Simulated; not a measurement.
Start from GaP in the zinc blende structure (space group F-43m, No. 216; a = 5.451 Å). Axes: x, y, z lie along the cube axes.

The values are results of r2SCAN, PAW, 500 eV (no spin-orbit coupling), not measurements.

A first run, uniaxial strain ε_zz = −0.49 %, with the other cell strains held at zero, gives compressive stresses of 0.702 GPa along z and 0.303 GPa along x and y. A second run applies biaxial strain +1.86 %, plane normal [001], relaxed out of plane.

What does linear elasticity predict for −ε⊥/ε∥ in the second run, and what does the run give?

Linear elasticity: 2 C12/C11 = 2 × 0.303/0.702 = 0.86, since the first run's stresses stand in the ratio C12/C11. The second run gives 0.86 as well.

No phonon test of stability was made.
